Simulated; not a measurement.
Ag: response to strain

The reference is Ag in the fcc (Cu type) structure (space group Fm-3m, No. 225; a = 4.1483 Å; relaxed with 0.1 eV smearing). Axes: x, y, z lie along the cube axes.

Strains are applied to the cell and any free atomic positions relax; under biaxial strain the out-of-plane vector relaxes too.

Level of theory: PBE, PAW, 420 eV (no spin-orbit coupling).

```tsv
biaxial strain, plane normal [001], relaxed out of plane (%)	out-of-plane strain (%)
-3	4.32
-2.5	3.63
-2	?
-1.5	2.21
-1	1.48
-0.5	0.74
0	0.00
```

Question: Fit ε⊥ = −νε + γε² (strains in %) to the rows shown and predict the withheld row.

Answer: Least squares on the printed values gives ν = 1.50 (the biaxial Poisson response) and γ = -0.020 (largest residual 0.01 %); this predicts 2.92 %, and the run gives 2.92 %, in agreement.

No phonon test of stability was made.
